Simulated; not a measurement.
Computed paths: interstitial H in wurtzite BeO, charge state -1

Consider interstitial H in wurtzite BeO, charge state -1. The numbers are results of PBE, PAW (plane waves to 420 eV), not measurements.

72-site cell at the relaxed PBE lattice, the Γ point alone, smearing 0.01 eV, spin-restricted, no finite-size correction. Static, classical nuclei. The charge state is imposed; whether it is stable for some Fermi level was not computed. Sites that were not tried may lie lower.

Barriers: single points on a 2×2×2 k-point mesh shifted by half a step along c at the bands' geometries (they differ from the bands' own by up to 0.15 eV, and are uncertain by about as much).

| Route | Start site over the lowest site run (eV) | Hop (Å) | Forward barrier (eV) | Backward barrier (eV) | Neighbours at the start | Neighbours at the saddle | Saddle order | Forward, on the band's own sampling (eV) |
|---|---|---|---|---|---|---|---|---|
| several atoms move together, H the farthest | 0.00 | 2.71 | 1.22 | 1.22 | 3 Be at 1.45; 3 O at 2.02, 3 O at 2.04 Å | Be at 1.29, Be at 1.46; O at 1.81, O at 1.98 Å | not checked, on a symmetry element | 1.08 |
| H moves alone to another site | 0.00 | 2.18 | 1.84 | 1.84 | 3 Be at 1.45; 3 O at 2.02, 3 O at 2.04 Å | Be at 1.58, Be at 1.59, Be at 1.61, Be at 2.09, 2 Be at 2.10; 3 O at 1.84 Å | not checked, on a symmetry element | 1.76 |

Paths come from climbing-image nudged elastic band runs. Of the routes that converged and passed our checks, the lowest saddle point lies 1.22 eV above the lowest of the sites run (several atoms move together, H the farthest); other sites, such as split forms, and other routes may lie lower. A band can be held on a symmetry element, so unchecked saddle points there may be too high.
